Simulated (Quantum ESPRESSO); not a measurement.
# Worked example: self-consistent single point of ScRu₃C (Pm-3m, 5 atoms in the cell) in Quantum ESPRESSO

Computed with PBEsol, GBRV 1.5 ultrasoft (PBESOL) pseudopotentials (plane waves; Quantum ESPRESSO 7.5).

Input as run:

```fortran
&CONTROL
    calculation = 'scf'
    prefix = 'run'
    outdir = './work'
    pseudo_dir = './'
    tprnfor = .true.
    tstress = .true.
/
&SYSTEM
    ibrav = 0
    nat = 5
    ntyp = 3
    ecutwfc = 50
    ecutrho = 400
    occupations = 'smearing'
    smearing = 'fermi-dirac'
    degauss = 0.0073499
/
&ELECTRONS
    conv_thr = 1.0d-10
    mixing_beta = 0.3
/
ATOMIC_SPECIES
Sc    44.9559  sc_pbesol_v1.uspp.F.UPF
Ru   101.0700  ru_pbesol_v1.2.uspp.F.UPF
C     12.0110  c_pbesol_v1.2.uspp.F.UPF
ATOMIC_POSITIONS {crystal}
Sc    0.000000000    0.000000000    0.000000000
Ru    0.000000000    0.500000000    0.500000000
Ru    0.500000000    0.000000000    0.500000000
Ru    0.500000000    0.500000000    0.000000000
C     0.500000000    0.500000000    0.500000000
K_POINTS {automatic}
7 7 7  0 0 0
CELL_PARAMETERS {bohr}
   7.674763607     0.000000000     0.000000000
   0.000000000     7.674763607     0.000000000
   0.000000000     0.000000000     7.674763607
```

The program printed (abridged):

```
     Message from routine setup:
     using ibrav=0 with symmetry is DISCOURAGED, use correct ibrav instead
     G-vector sticks info
     --------------------
     sticks:   dense  smooth     PW     G-vecs:    dense   smooth      PW
     Sum        1885     949    277                61205    21631    3407

     bravais-lattice index     =            0
     lattice parameter (alat)  =       7.6748  a.u.
     unit-cell volume          =     452.0589 (a.u.)^3
     number of atoms/cell      =            5
     number of atomic types    =            3
     number of electrons       =        63.00
     number of Kohn-Sham states=           38
     kinetic-energy cutoff     =      50.0000  Ry
     charge density cutoff     =     400.0000  Ry
     scf convergence threshold =      1.0E-10
     mixing beta               =       0.3000
     number of iterations used =            8  plain     mixing
     Exchange-correlation= SLA  PW   PSX  PSC
                           (   1   4  10   8   0   0   0)

     crystal axes: (cart. coord. in units of alat)
               a(1) = (   1.000000   0.000000   0.000000 )
               a(2) = (   0.000000   1.000000   0.000000 )
               a(3) = (   0.000000   0.000000   1.000000 )

     reciprocal axes: (cart. coord. in units 2 pi/alat)
               b(1) = (  1.000000  0.000000  0.000000 )
               b(2) = (  0.000000  1.000000  0.000000 )
               b(3) = (  0.000000  0.000000  1.000000 )

     ./sc_pbesol_v1.uspp.F.UPF
     Pseudo is Ultrasoft + core correction, Zval = 11.0
     Using radial grid of  849 points,  6 beta functions with:
     Q(r) pseudized with  6 coefficients,  rinner =    1.200   1.200   1.200
                                                       1.200   1.200

     ./ru_pbesol_v1.2.uspp.F.UPF
     Pseudo is Ultrasoft + core correction, Zval = 16.0
     Using radial grid of  967 points,  6 beta functions with:
     Q(r) pseudized with  8 coefficients,  rinner =    1.300   1.300   1.300
                                                       1.300   1.300

     ./c_pbesol_v1.2.uspp.F.UPF
     Pseudo is Ultrasoft + core correction, Zval =  4.0
     Using radial grid of  721 points,  4 beta functions with:
     Q(r) pseudized with  8 coefficients,  rinner =    1.100   1.100   1.100

     atomic species   valence    mass     pseudopotential
     Sc               11.00    44.95590     Sc( 1.00)
     Ru               16.00   101.07000     Ru( 1.00)
     C                 4.00    12.01100     C ( 1.00)

     48 Sym. Ops., with inversion, found

   Cartesian axes

     site n.     atom                  positions (alat units)
         1        Sc     tau(   1) = (   0.0000000   0.0000000   0.0000000  )
         2        Ru     tau(   2) = (   0.0000000   0.5000000   0.5000000  )
         3        Ru     tau(   3) = (   0.5000000   0.0000000   0.5000000  )
         4        Ru     tau(   4) = (   0.5000000   0.5000000   0.0000000  )
         5        C      tau(   5) = (   0.5000000   0.5000000   0.5000000  )

     number of k points=    20  Fermi-Dirac smearing, width (Ry)=  0.0073
                       cart. coord. in units 2pi/alat
        k(    1) = (   0.0000000   0.0000000   0.0000000), wk =   0.0058309
        k(    2) = (   0.0000000   0.0000000   0.1428571), wk =   0.0349854
        k(    3) = (   0.0000000   0.0000000   0.2857143), wk =   0.0349854
   [... 17 lines left out ...]

     Dense  grid:    61205 G-vectors     FFT dimensions: (  50,  50,  50)

     Smooth grid:    21631 G-vectors     FFT dimensions: (  36,  36,  36)

     Initial potential from superposition of free atoms

     starting charge      59.9977, renormalised to      63.0000

     negative rho (up, down):  2.100E-01 0.000E+00

     Self-consistent Calculation

     iteration #  1     ecut=    50.00 Ry     beta= 0.30
     Davidson diagonalization with overlap
     ethr =  1.00E-02,  avg # of iterations =  2.0

     negative rho (up, down):  2.083E-01 0.000E+00

     total energy              =    -687.89449600 Ry
     estimated scf accuracy    <       4.70860532 Ry

     iteration #  2     ecut=    50.00 Ry     beta= 0.30
     Davidson diagonalization with overlap
     ethr =  7.47E-03,  avg # of iterations =  2.0

     negative rho (up, down):  2.074E-01 0.000E+00

     total energy              =    -688.55407153 Ry
     estimated scf accuracy    <       0.35316134 Ry

     iteration #  3     ecut=    50.00 Ry     beta= 0.30
     Davidson diagonalization with overlap
     ethr =  5.61E-04,  avg # of iterations =  2.5

     negative rho (up, down):  2.073E-01 0.000E+00

     total energy              =    -688.54412365 Ry
     estimated scf accuracy    <       0.08353106 Ry

   [... 10 blocks of this kind left out ...]

     iteration # 14     ecut=    50.00 Ry     beta= 0.30
     Davidson diagonalization with overlap
     ethr =  1.53E-11,  avg # of iterations =  1.0

     negative rho (up, down):  2.066E-01 0.000E+00

     total energy              =    -688.56709953 Ry
     estimated scf accuracy    <          8.5E-09 Ry

     iteration # 15     ecut=    50.00 Ry     beta= 0.30
     Davidson diagonalization with overlap
     ethr =  1.35E-11,  avg # of iterations =  3.4

     negative rho (up, down):  2.066E-01 0.000E+00

     End of self-consistent calculation

          k = 0.0000 0.0000 0.0000 (  2721 PWs)   bands (ev):

   -53.9161 -53.8349 -53.8349 -29.9223 -24.3402 -24.3402 -24.3402 -23.7052
   -23.7052 -23.7052 -23.7004 -23.7004 -23.7004  -8.6610  -8.6610  -8.6610
     4.8160  12.7484  14.0305  14.0305  14.0305  14.3126  14.3126  16.1074
    16.1074  16.1074  17.2633  17.2633  17.2633  17.9874  17.9874  19.8800
    19.9454  19.9454  19.9454  22.2300  22.2300  23.2096

          k = 0.0000 0.0000 0.1429 (  2689 PWs)   bands (ev):

   -53.9125 -53.8384 -53.8348 -29.9227 -24.3343 -24.3343 -24.3297 -23.7121
   -23.7098 -23.7098 -23.7061 -23.7018 -23.7018  -8.6689  -8.6625  -8.6625
     4.9731  12.9481  14.0465  14.0465  14.1075  14.3969  14.5012  15.0140
    15.9955  15.9955  17.1271  17.4084  17.4084  18.0031  18.4330  19.6791
    19.9460  19.9897  19.9897  22.1318  22.2328  22.4809

   [... 18 blocks of this kind left out ...]

     the Fermi energy is    18.4692 ev

!    total energy              =    -688.56709953 Ry
     estimated scf accuracy    <          2.3E-11 Ry
     smearing contrib. (-TS)   =      -0.00837541 Ry
     internal energy E=F+TS    =    -688.55872411 Ry

     The total energy is F=E-TS. E is the sum of the following terms:
     one-electron contribution =    -171.64456633 Ry
     hartree contribution      =     122.61750995 Ry
     xc contribution           =     -94.23039027 Ry
     ewald contribution        =    -545.30127747 Ry

     convergence has been achieved in  15 iterations

     negative rho (up, down):  2.066E-01 0.000E+00

     Forces acting on atoms (cartesian axes, Ry/au):

     atom    1 type  1   force =     0.00000000    0.00000000    0.00000000
   [... zero for the other atoms too ...]

     Total force =     0.000000     Total SCF correction =     0.000000

     negative rho (up, down):  2.066E-01 0.000E+00
          total   stress  (Ry/bohr**3)                   (kbar)     P=      -54.65
  -0.00037150   0.00000000   0.00000000          -54.65        0.00        0.00
   0.00000000  -0.00037150   0.00000000            0.00      -54.65        0.00
   0.00000000   0.00000000  -0.00037150            0.00        0.00      -54.65

   JOB DONE.
```

The run converged in 15 iterations.

The starting cell comes from a database of computed structures (which also holds hypothetical and non-ambient phases and stackings), without a prior relaxation at this level. Spin polarisation is off. With a pressure of about -5 GPa the cell is away from its equilibrium volume at this level.

Cost on one core of a shared machine: roughly 70 s.
